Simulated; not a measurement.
Start from Mg₂Sn (space group Fm-3m, No. 225; a = 6.6638 Å; relaxed with 0.1 eV smearing). Axes: x, y, z lie along the cube axes.

Structures relaxed with LDA (PAW, no spin-orbit coupling).

Base:

Simulated powder pattern, Cu Kα1, λ = 1.54056 Å (kinematic, ideal powder, no thermal factors, no anomalous dispersion; the 8 strongest lines at most, above 2 %, up to 2θ = 90°):

| 2θ (°) | I/Imax (%) | hkl |
|---|---|---|
| 23.10 | 100 | (111) |
| 26.73 | 16 | (200) |
| 38.17 | 83 | (220) |
| 45.09 | 50 | (311) |
| 60.51 | 20 | (331) |
| 68.98 | 27 | (422) |
| 73.83 | 15 | (511) |
| 86.29 | 15 | (531) |

After one change:

Simulated powder pattern, Cu Kα1, λ = 1.54056 Å (kinematic, ideal powder, no thermal factors, no anomalous dispersion; the 8 strongest lines at most, above 2 %, up to 2θ = 90°):

```
2θ (°)  I/Imax (%)
------  ----------
22.83           34
23.51          100
27.02           22
38.15           57
39.01           54
44.93           18
45.68           32
55.71           18
```

What was done to the base?
A) biaxial strain +1.67 %, plane normal [111], relaxed out of plane
B) biaxial strain −2.08 %, plane normal [111], relaxed out of plane
C) biaxial strain +2.50 %, plane normal [111], relaxed out of plane
D) biaxial strain −0.83 %, plane normal [111], relaxed out of plane

B, biaxial strain −2.08 %, plane normal [111], relaxed out of plane. Its volume per atom is 23.92 Å³ against 24.66 Å³, and its space group is R-3m (No. 166).

Stability against distortions was not tested.
